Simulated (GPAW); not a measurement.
**Habitual settings against a tight run: TiB2 (P1, 3 atoms in the cell)**

Self-consistent single point.

```yaml
crystal:
  lattice:
    - [3.02593, 0.00000, 0.00000]
    - [-1.51296, 2.62053, 0.00000]
    - [0.00000, 0.00000, 3.22877]
  atoms:
    - { symbol: Ti, position: [0.00324, 0.00771, 0.00197] }
    - { symbol: B, position: [0.34010, 0.66593, 0.49878] }
    - { symbol: B, position: [0.65665, 0.32635, 0.49925] }
```

Level of theory: PBE, GPAW PAW datasets PBE (gpaw-data 1.0.1) (plane waves; GPAW).

Base settings: mode = pw; ecut = 950 eV; xc = PBE; kpts = 8 8 7; mesh shift (steps) = 0 0 0; occupations.name = fermi-dirac; occupations.width = 0.136 eV; nbands = -11; convergence.density = 1e-05 e/electron; convergence.energy = 1e-05 eV/electron; symmetry.symmorphic = false; symmetry.tolerance = 0.0005.

Tight run (finer mesh or higher cutoff; not a proven limit): ecut: 950 eV → 1330 eV; kpts: 8 8 7 → 11 11 10; convergence.density: 1e-05 e/electron → 4e-07 e/electron; convergence.energy: 1e-05 eV/electron → 6e-11 eV/electron; convergence.eigenstates: default → 6e-15. It gave Fermi level (on the code's own zero) 11.48 eV; pressure 2.05 GPa; largest force (vector length) 0.756 eV/Å.

Quick runs, as changes from the base:
- A: the base itself
- B: ecut: 950 eV → 760 eV; kpts: 8 8 7 → 2 2 2
- C: ecut: 950 eV → 475 eV; kpts: 8 8 7 → 2 2 2; occupations.width: 0.136 eV → 0.5 eV
- D: ecut: 950 eV → 760 eV; kpts: 8 8 7 → 6 6 6
- E: ecut: 950 eV → 570 eV; kpts: 8 8 7 → 3 3 3; kpts_shift: 0 0 0 → 0.5 0.5 0.5; occupations.name: fermi-dirac → methfessel-paxton; occupations.width: 0.136 eV → 0.2 eV; convergence.density: 1e-05 e/electron → 0.0001 e/electron; convergence.energy: 1e-05 eV/electron → 6e-06 eV/electron; occupations.order: default → 0; and 1 further keys
- F: ecut: 950 eV → 665 eV; kpts: 8 8 7 → 8 8 8; kpts_shift: 0 0 0 → 0.5 0.5 0.5

Energies are extrapolated to zero smearing width, which holds to low order in the width alone.

Dashes: time of B, C, E, under 30 s.

The count of work is k-points × plane waves × bands × iterations; it is no time. Core times come from one kind of shared machine and are given to one figure; runs under 30 s give none.

The starting cell comes from a database of computed structures (which also holds hypothetical and non-ambient phases and stackings), without a prior relaxation at this level. Its atoms were displaced at random from the sites of space group no. 191. Spin polarisation is off.

```tsv
run	energy less tight (meV/atom)	largest miss in a force vector (eV/Å)	count of work / tight	core time / tight (rough)
A	0.6	0.006	0.13	0.1
B	227.5	0.906	0.0040	–
C	239.6	0.363	0.0022	–
D	21.7	0.044	0.047	0.04
E	57.3	0.194	0.0036	–
F	16.7	0.003	0.082	0.09
```

Among the runs at the tight run's level, the energy misses run from 0.6 to 239.6 meV/atom.
